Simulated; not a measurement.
Pressure series in hypothetical CsCl type SiGe

Start from SiGe in the CsCl type structure (space group Pm-3m, No. 221; a hypothetical phase, not in the database extracts checked).

```
SiGe
1.0
    3.25162     0.00000     0.00000
    0.00000     3.25162     0.00000
    0.00000     0.00000     3.25162
Ge Si
1 1
Direct
  0.00000   0.00000   0.00000
  0.50000   0.50000   0.50000
```

Cell and atoms are relaxed at each pressure.

Level of theory: PBE, PAW, cutoff 420 eV, without spin-orbit coupling.

Notes on the quantities. enthalpy: H = E + PV relative to the base's energy.

```csv
variant,shortest interatomic distance,enthalpy,density
base,2.816 Å,–,4.87 g/cm³
pressure −2 GPa,2.844 Å,-0.22 eV/atom,4.72 g/cm³
pressure −1 GPa,2.830 Å,-0.11 eV/atom,___
pressure 0.3 GPa,2.812 Å,+0.03 eV/atom,4.89 g/cm³
pressure 0.7 GPa,___,+0.07 eV/atom,4.91 g/cm³
pressure 1.5 GPa,2.797 Å,+0.16 eV/atom,4.96 g/cm³
pressure 3 GPa,2.780 Å,+0.32 eV/atom,5.06 g/cm³
pressure 5 GPa,2.759 Å,+0.52 eV/atom,5.17 g/cm³
pressure 7.5 GPa,___,+0.77 eV/atom,5.31 g/cm³
pressure 10 GPa,2.713 Å,+1.01 eV/atom,5.44 g/cm³
```

**Question.** Some entries are withheld; estimate them.

**Answer.** 
- pressure −1 GPa, density: 4.80 g/cm³
- pressure 0.7 GPa, shortest interatomic distance: 2.807 Å
- pressure 7.5 GPa, shortest interatomic distance: 2.735 Å

Load acts through the strain it causes; cell and atoms are relaxed under it. Whether these cells are dynamically stable was not tested. No other phases were tried under pressure. All final runs are without spin polarisation.
